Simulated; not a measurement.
Unnamed-code run on CaB₆ (P4mm, 7 atoms in the cell): self-consistent single point.

Method: PBE (plane waves, PAW; the unnamed code).

```
CaB6
1.0
    4.17075     0.00000     0.00000
    0.00000     4.17075     0.00000
    0.00000     0.00000     4.17075
Ca B
1 6
Direct
  0.00000   0.00000   0.01199
  0.79800   0.50000   0.50000
  0.50000   0.20200   0.50000
  0.50000   0.79800   0.50000
  0.20200   0.50000   0.50000
  0.50000   0.50000   0.79800
  0.50000   0.50000   0.20200
```

Reference input (self-consistent single point, DFT, PBE, plane waves, default PAW files): basis.ecutwfc = 30.9 Ry; kpoints.mp_grid.grid = 6 6 6; hamiltonian.xc = pbe; hamiltonian.pseudopotentials = {kind: paw} (the program's default PAW files); scf.occupations.method = fermi_dirac; scf.occupations.width = 0.0037 Ry. This run's input differs from it in these lines:

Unnamed-code input:
```diff
@@ -18,3 +18,3 @@
   mp_grid:
-    grid: [6, 6, 6]
+    grid: [5, 5, 5]
 hamiltonian:
@@ -26,3 +26,3 @@
     method: fermi_dirac
-    width: 0.0037 Ry
+    width: 0.022 Ry
 output:
```

Log, with long lists cut:

```
SCF iter   1: F=—  HF=-2755.245281 eV  |F-HF|=—  |Δ(HF+E_count)|=         —  Δρ=1.68e-3  dr2=3.04e-3  ethr=1.77e-3  ⟨swp⟩=6.9  Hψ=2435  notcnv=0
all-band conjugate gradients solve this SCF's bands
preconditioner: auto → Resta (q_TF=auto, 2.328 Å⁻¹)
SCF iter   2: F=—  HF=-2755.246217 eV  |F-HF|=—  |Δ(HF+E_count)|=   9.36e-4  Δρ=9.13e-4  dr2=6.70e-4  ethr=1.09e-5  ⟨swp⟩=2.2  Hψ=680  notcnv=0
SCF iter   3: F=—  HF=-2755.246514 eV  |F-HF|=—  |Δ(HF+E_count)|=   2.97e-4  Δρ=2.19e-4  dr2=4.93e-5  ethr=2.39e-6  ⟨swp⟩=2.8  Hψ=590  notcnv=0
SCF iter   4: F=—  HF=-2755.246550 eV  |F-HF|=—  |Δ(HF+E_count)|=   3.67e-5  Δρ=6.09e-5  dr2=3.18e-6  ethr=1.76e-7  ⟨swp⟩=2.6  Hψ=602  notcnv=0
SCF iter   5: F=—  HF=-2755.246554 eV  |F-HF|=—  |Δ(HF+E_count)|=   3.68e-6  Δρ=1.47e-5  dr2=1.21e-7  ethr=1.13e-8  ⟨swp⟩=2.0  Hψ=596  notcnv=0
SCF iter   6: F=-2755.246554 eV  HF=-2755.246554 eV  |F-HF|=1.12e-10  |Δ(HF+E_count)|=   1.84e-7  Δρ=2.80e-6  dr2=6.99e-9  ethr=3.57e-10  ⟨swp⟩=5.7  Hψ=1891  notcnv=0
SCF 1 converged in 6 iterations: F = -2755.246554 eV  dr2 = 6.99e-9
Free energy (F): -2755.246554 eV
Internal energy: -2755.127228 eV  (E = F + TS)
E sigma→0 (E₀):  -2755.186891 eV
Entropy (-TS):   -0.119326 eV (-17.047 meV/atom)
Fermi energy:    8.364792 eV
--- Forces (eV/Å), atoms counted from 1 ---
  atom   1  Ca     0.00000000     0.00000000    -0.06427471
  atom   2  B      0.08576871     0.00000000     0.01983539
  atom   3  B      0.00000000    -0.08576871     0.01983539
  atom   4  B      0.00000000     0.08576871     0.01983539
  atom   5  B     -0.08576871     0.00000000     0.01983539
  atom   6  B      0.00000000     0.00000000     0.08252707
  atom   7  B     -0.00000000     0.00000000    -0.09766296
--- Stress (GPa, compression-positive) ---
       -2.461207       0.000000       0.000000
        0.000000      -2.461207       0.000000
        0.000000       0.000000      -2.433195
  P = ⅓ Tr σ = -2.4519 GPa (-24.519 kbar)
  The stress holds the Pulay correction. Without it, at fixed plane waves, as pw.x and ABINIT print it: P = -2.6921 GPa
```

The run converged in 6 iterations. Against the reference run the free energy drops by 6.4 meV/atom, the pressure moves little (-2.44 to -2.45 GPa) and the largest force goes from 0.059 to 0.098 eV/Å.

The starting cell has typed, rounded lattice constants, without a prior relaxation at this level. Its lattice was rescaled by up to half a per cent. One atom was moved a little off its site on purpose. The unnamed code's pressure includes its estimate of the finite-basis (Pulay) stress.
